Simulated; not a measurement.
A bare Ta wire along [110], 31 atoms a period, relaxed period 4.575 Å, atoms relaxed at each strain.

| strain | energy (meV a period) | axial force (nN) |
|---|---|---|
| -0.015 | +52.4 | -2.32 |
| +0.015 | +57.4 | +2.75 |

The numbers are results of PBE (plane waves to 420 eV, PAW), not measurements. Mesh 1×1×14. No spin polarisation, so a magnetic state wasn't tested. It repeats along c; a and b span vacuum. An idealised model, cut from the bulk lattice. Only distortions within the start's symmetry and period were free. Values not marked SOC lack spin–orbit coupling. Buckling under compression is shut out by symmetry and the short period. Energies are free energies at a Fermi–Dirac width of 0.05 eV, from the unstrained cell.

Largest distance between nuclei across the axis 11.0 Å.

Work out the axial stiffness dF/dε in two ways, and what it means for a modulus.

From the forces: (+2.75 − (-2.32))/0.030 = 169 nN. From the energies: (E₊ + E₋)/(ε² c) = 0.1098 eV/(0.015² × 4.575 Å) = 106.7 eV/Å = 171 nN. The two agree to within 2 %. A modulus needs an area, which is a convention at this size: a disc as wide as the nuclei (11.0 Å) gives 178 GPa, one 2.5 Å wider 118 GPa.
